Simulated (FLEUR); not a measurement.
Worked example: self-consistent single point of KI (Fm-3m, 2 atoms in the cell) in FLEUR.

Computed with PBE, all-electron FLAPW (FLEUR), scalar-relativistic valence with spin-orbit coupling in second variation (FLEUR).

```
CELL_PARAMETERS angstrom
      0.00000     3.55660     3.55660
      3.55660     0.00000     3.55660
      3.55660     3.55660     0.00000
ATOMIC_POSITIONS crystal
  K  0.00000 0.00000 0.00000
  I  0.50000 0.50000 0.50000
```

Reference input (self-consistent single point, DFT, PBE, all-electron FLAPW (FLEUR), scalar-relativistic valence): Kmax = 3.8 1/bohr; GmaxXC = 15.2 1/bohr; xcFunctional = pbe; jspins = 1; l_soc = F; mode = hist; fermiSmearingEnergy = 0.00183747 Htr; mesh (inpgen div1-3) = 7 7 7; inpgen gamma flag = false; Gmax = 15.2 1/bohr; numbands = 0; maxIterBroyd = 99. This run's input differs from it in these lines:

```diff
@@ -15,2 +15,3 @@
 &kpt div1=7 div2=7 div3=7 /
+&soc 0.0 0.0 /
 &end /
@@ -28,5 +29,5 @@
       <magnetism jspins="1"/>
-      <soc l_soc="F" theta="0.0" phi="0.0" spav="F"/>
+      <soc l_soc="T" theta="0.0" phi="0.0" spav="F"/>
       <expertModes spex="0" secvar="F"/>
-      <geometryOptimization l_f="T" forcealpha="1.0" forcemix="BFGS" epsdisp="0.00001" epsforce="0.00001"/>
+      <geometryOptimization l_f="F" forcealpha="1.0" forcemix="BFGS" epsdisp="0.00001" epsforce="0.00001"/>
       <ldaU l_linMix="F" mixParam="0.05" spinf="1.0"/>
```

Log, with long lists cut:

```
 Iteration:     1   Distance:       2.30126449 me/bohr^3
 Iteration:     2   Distance:       2.12428745 me/bohr^3
 Iteration:     3   Distance:       1.12831956 me/bohr^3
 Iteration:     4   Distance:       0.40818067 me/bohr^3
 Iteration:     5   Distance:       0.35897997 me/bohr^3
   [... 5 lines left out ...]
 Iteration:    11   Distance:       0.00023176 me/bohr^3
 Iteration:    12   Distance:       0.00033979 me/bohr^3
 Iteration:    13   Distance:       0.00002682 me/bohr^3
 Iteration:    14   Distance:       0.00000206 me/bohr^3
 Run finished successfully
 Stop message:
   all done

[file out, last iteration]
             iter=     14
[...]
          total density-effective poten   -1.2840804486E+04
          total charge density-energy d   -2.1516080669E+02
 Updated energy parameters for spin:           1
[...]
 fermi energy and band-weighting factors:
   [... 8 lines left out ...]

[...]
FERMIE:
          first approx. to ef    (T=0)  :   0.035304 htr   (energy of the highest occ. eigenvalue)
          number of occ. states  (T=0)  :       1352
          first approx. to seigv (T=0)  : -41.384899 htr
          sum of weights of occ. states :  26.000000
          sum of semicore charge        :   0.000000 e
FERHIS:  Fermi-Energy by histogram:
          bandgap                     :   0.133701 htr
   [... lines left out ...]
          charge neutrality (T=0)     :   0.000000    (zero if the highest occ. eigenvalue is "entirely" occupied)
 Direct bandgap for spin            1 :   0.13370117039144874       Htr
 ---->    free energy=                     -7721.3082949404 htr
   [... lines left out ...]
 TOTAL FORCE FOR ATOM TYPE=  2  X=  6.721   Y=  6.721   Z=  6.721
                       FX_TOT= 0.000000 FY_TOT= 0.000000 FZ_TOT= 0.000000
No new postions, force convergence required= 0.00001; max force distance= 0.00000
---->    distance of charge densities for spin  1                 it=   14:     0.000002 me/bohr**3
GENERALIZED ANDERSON MIXING: alpha=   0.05000 History-length=13
     ******* it= 14  is completed********
```

The run converged in 14 iterations. Against the reference run the gap on the mesh goes from 3.951 to 3.638 eV.

The starting cell comes from a database of computed structures (which also holds hypothetical and non-ambient phases and stackings), without a prior relaxation at this level. Its lattice was rescaled by a random factor within 2.5 % of one. Values depend on the basis (sphere radii, cutoffs, local orbitals), which need not be converged.

Cost on one core of a shared machine: roughly 60 s.
